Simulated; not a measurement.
Base system: GaN in the zinc blende structure (space group F-43m, No. 216).

```xyz
2
Lattice="0.0000 2.2277 2.2277 2.2277 0.0000 2.2277 2.2277 2.2277 0.0000" Properties=species:S:1:pos:R:3 pbc="T T T"
Ga     0.0000     0.0000     0.0000
N      1.1138     1.1138     1.1138
```

Cartesian axes are those of the cell as printed.

Computed with plane-wave PAW DFT at the LDA level (unnamed code 420 eV), no spin-orbit coupling.

Before the change:

| Quantity | Result |
|---|---|
| Valley order | Γ 1.96 eV; X along ⟨100⟩ 3.27 eV |

The change: tensile biaxial strain of 0.42 % in the plane normal to [111], as in epitaxy on a mismatched substrate; the out-of-plane cell vector and the atoms relax.

Q: How does this affect the valley order?

A: The valley order (the lowest conduction-band minima on the path, energy above the VBM, named in the base's zone) changes from Γ 1.96 eV; X along ⟨100⟩ 3.27 eV to Γ 1.88 eV; X along ⟨100⟩ 3.24 eV. The three X valleys stay equivalent, since the strain keeps the threefold axis along [111].

Q: Predict the new energy relative to the base.

A: The energy grows by 0.5 meV/atom.

Q: What happens to the out-of-plane strain?

A: The out-of-plane strain comes out as -0.19 %.

The levels and masses belong to the bands next to the band gap. Whether these cells are dynamically stable was not tested. This is not the structure that GaN has at room temperature and ambient pressure.
